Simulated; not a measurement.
A user runs the unnamed code on the (001) slab of NaI (cut from a parent of space group no. 225; 8 atoms in the cell) and asks whether the run is sound. The aim is a self-consistent single point with DFT, PBE, plane waves, PAW files.

Cell that was meant: a = 4.4718 Å, b = 6.3240 Å, c = 23.6560 Å, α = 90.00°, β = 90.00°, γ = 135.00°.

Part of the input:

Unnamed-code input:
```yaml
  lattice:
    - [4.47175300, 0.00000000, 0.00000000]
    - [-4.47175300, 4.47175300, 0.00000000]
    - [0.00000000, 0.00000000, 12.15600100]
  atoms:
    - { symbol: I, position: [0.00000000, 0.50000000, 0.36760500] }
    - { symbol: I, position: [0.00000000, 0.00000000, 0.10283000] }
    - { symbol: I, position: [0.00000000, 0.50000000, 0.89717000] }
    - { symbol: I, position: [0.00000000, 0.00000000, 0.63238700] }
    - { symbol: Na, position: [0.00000000, 0.00000000, 0.36760500] }
    - { symbol: Na, position: [0.00000000, 0.50000000, 0.10283000] }
    - { symbol: Na, position: [0.00000000, 0.00000000, 0.89717000] }
    - { symbol: Na, position: [0.00000000, 0.50000000, 0.63238700] }
basis:
  ecutwfc: 420.0 eV
kpoints:
```

The program printed (abridged):

```
   [... lines left out ...]
Symmetry: 16 space group operations
Space group: P4/nmm (ITA 129), of the structure as read, at distance tolerance 6.2e-5 Å
k-points: 6 of 25
Initial density: superposition of atomic densities (chi_scale 0.1, normalization cell, long waves kept (reshape's long-wave potential 0.00 eV rms))
Initial wavefunctions: pseudopotential atomic-orbital guess
Eigensolver: davidson
Functional: x = pbe(κ = 0.804, μ = 0.2195149727645171), c = pbe(β = 0.06672455060314922)
SCF iter   1: F=—  HF=-36011.194296 eV  |F-HF|=—  |Δ(HF+E_count)|=         —  Δρ=6.46e-2  dr2=9.21e0  ethr=3.10e-3  ⟨swp⟩=9.2  Hψ=1623  notcnv=0
all-band conjugate gradients solve this SCF's bands
preconditioner: auto → Resta (q_TF=auto, 2.368 Å⁻¹)
SCF iter   2: F=—  HF=-36007.268081 eV  |F-HF|=—  |Δ(HF+E_count)|=    3.93e0  S|Δr|=    0.00e0  Δρ=2.16e-2  dr2=1.50e0  ethr=3.10e-3  ⟨swp⟩=3.0  Hψ=822  notcnv=0  defer=28
   [... lines left out ...]
SCF iter   7: F=—  HF=-36006.647744 eV  |F-HF|=—  |Δ(HF+E_count)|=   3.99e-5  S|Δr|=    0.00e0  Δρ=2.51e-5  dr2=2.35e-6  ethr=2.48e-8  ⟨swp⟩=2.0  Hψ=606  notcnv=0  defer=28
SCF iter   8: F=—  HF=-36006.647748 eV  |F-HF|=—  |Δ(HF+E_count)|=   3.20e-6  S|Δr|=    0.00e0  Δρ=8.10e-6  dr2=1.40e-7  ethr=2.26e-9  ⟨swp⟩=2.0  Hψ=566  notcnv=0  defer=28
SCF iter   9: F=-36006.647748 eV  HF=-36006.647748 eV  |F-HF|=7.23e-9  |Δ(HF+E_count)|=   1.99e-7  S|Δr|=    0.00e0  Δρ=1.73e-6  dr2=5.93e-9  ethr=9.62e-11  ⟨swp⟩=15.3  Hψ=2144  notcnv=0
SCF 1 converged in 9 iterations: F = -36006.647748 eV  dr2 = 5.93e-9
Stability not checked (fill_not_monotonic)
Free energy (F): -36006.647748 eV
Internal energy: -36006.647748 eV  (E = F + TS)
E sigma→0 (E₀):  -36006.647748 eV
Fermi energy:    6.132630 eV
--- Forces (eV/Å), atoms counted from 1 ---
  atom   1  I      0.00000000     0.00000000     0.00076300
  atom   2  I      0.00000000    -0.00000000     2.68832615
  atom   3  I      0.00000000    -0.00000000    -2.68832615
  atom   4  I      0.00000000    -0.00000000    -0.00076300
   [... lines left out ...]
  atom   8  Na     0.00000000     0.00000000     0.00096767
--- Stress (GPa, compression-positive) ---
        2.460571       0.000000       0.000000
        0.000000       2.460571       0.000000
        0.000000       0.000000       9.283135
  P = ⅓ Tr σ = 4.7348 GPa (47.348 kbar)
  The stress holds the Pulay correction. Without it, at fixed plane waves, as pw.x and ABINIT print it: P = 4.7255 GPa
```

Question: Is anything amiss in this input, and did it matter?

Answer: The run is not sound. The fault is too little vacuum between periodic images. Layers that are a few Å apart interact, so the cell no longer models an isolated surface or sheet. To fix it, widen the vacuum. The run converged in 9 iterations without an error; against the sound input the free energy goes up by 127 meV/atom, the largest force goes from 0.214 to 2.688 eV/Å and the gap on the mesh goes from 3.756 to 3.885 eV.

The sound input it was made from differs as follows (other fixes are possible):
```diff
-    - [0.00000000, 0.00000000, 12.15600100]
+    - [0.00000000, 0.00000000, 23.65600000]
-    - { symbol: I, position: [0.00000000, 0.50000000, 0.36760500] }
-    - { symbol: I, position: [0.00000000, 0.00000000, 0.10283000] }
-    - { symbol: I, position: [0.00000000, 0.50000000, 0.89717000] }
-    - { symbol: I, position: [0.00000000, 0.00000000, 0.63238700] }
-    - { symbol: Na, position: [0.00000000, 0.00000000, 0.36760500] }
-    - { symbol: Na, position: [0.00000000, 0.50000000, 0.10283000] }
-    - { symbol: Na, position: [0.00000000, 0.00000000, 0.89717000] }
-    - { symbol: Na, position: [0.00000000, 0.50000000, 0.63238700] }
+    - { symbol: I, position: [1.00000000, 0.50000000, 0.43196700] }
+    - { symbol: I, position: [0.00000000, 0.00000000, 0.29590800] }
+    - { symbol: I, position: [1.00000000, 0.50000000, 0.70409200] }
+    - { symbol: I, position: [0.00000000, 0.00000000, 0.56802900] }
+    - { symbol: Na, position: [0.00000000, 0.00000000, 0.43196700] }
+    - { symbol: Na, position: [1.00000000, 0.50000000, 0.29590800] }
+    - { symbol: Na, position: [0.00000000, 0.00000000, 0.70409200] }
+    - { symbol: Na, position: [1.00000000, 0.50000000, 0.56802900] }
```

With that input, the run converged in 8 iterations: free energy E − TS (on the zero of these files) -36007.6634 eV; top of the valence band (on the code's own zero) -0.64 eV; gap on the k-point mesh 3.76 eV; pressure averaged over the cell with its vacuum 0.53 GPa; largest force (vector length) 0.214 eV/Å (DFT, PBE, plane waves, PAW files).

On the sound input: the starting cell comes from a database of computed structures (which also holds hypothetical and non-ambient phases and stackings), without a prior relaxation at this level. The slab is cut from that crystal, and its faces are unrelaxed. Its lattice was rescaled in the plane by a random factor within 2.5 % of one. Spin-orbit coupling is off. Spin polarisation is off, though cut faces can carry moments; a gap of a slab can lie between surface states.
